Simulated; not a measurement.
## Pt on the 1x1 (110) surface of zinc-blende InP (cut with top plane In + P), one in a 2x1 cell, started at the site 'top In'

Host crystal: zinc-blende InP, with a band gap (PBE, scalar-relativistic without spin-orbit coupling).

These are PBE (plane waves to 420 eV, PAW) values and carry that method's errors.

Model: 21-atom slab, 8.9 Å thick at the start under the adsorbate (thin: gaps and levels are the slab's own), 3x4x1 mesh, Fermi-Dirac 0.01 eV, dipole correction, 8 atoms held, the rest relaxed; start symmetry kept, larger cells not searched; spin-polarised, no spin-orbit, no U, no dispersion correction. The starting moment vanished. At the end it is bonded to In + 2 P. In PBE it is, or lies within 0.03 eV of, the lowest of the starts that converged.

| Property | Value |
|---|---|
| energy of the end state, in which the adsorbate rearranged the host, against an atom of fcc Pt | 1.04 eV |
| change of the step from the bottom to the top vacuum level, against the clean slab | -0.16 eV |
| energy released by relaxation | 3.01 eV |
| height of the binding atom over the mean of the host atoms within 0.3 Å of the top one | 1.462 bohr |
| magnetic moment of the cell | 0.00 μB |
| largest move of a host atom | 0.91 Å |
| caution | the host itself rearranges in this cell, so the energy holds part of a reconstruction |
| note | in the relaxation the adsorbate left its starting site by 2.5 Å |
| cost | about 90 core-minutes (a rough figure) |

A negative adsorption energy means that the adsorbate is more stable on the surface than in its reference.
